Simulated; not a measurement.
Bader charge (e) of the atoms of the slab's upper half, from the top down, for a constructed model of the (100) surface of rock-salt TiC, a layer of Ru, one atom over each C (bottom of the slab: a bare face, its two planes held).

Method: PBE (plane waves to 420 eV, PAW).

Set-up: 13 atoms, 13.2 Å thick at the start with caps and adatoms (thin: gaps and levels are the slab's own); mesh 12x12x1; 0.1 eV smearing; dipole correction on; 4 atoms held, the rest relaxed; start symmetry kept, larger cells not searched; no spin, no spin-orbit, no U. In PBE it is, or lies within 0.01 eV a 1x1 cell of, the lowest of the 2 structures of its composition computed so far; subsurface sites and larger cells were not tried.

```csv
atom,depth (Å),Bader charge (e)
Ru13,0.00,-0.17
C11,1.88,-1.42
Ti12,1.90,1.61
C9,4.02,-1.71
Ti10,4.04,1.68
Ti8,6.18,1.70
C7,6.19,-1.71
```
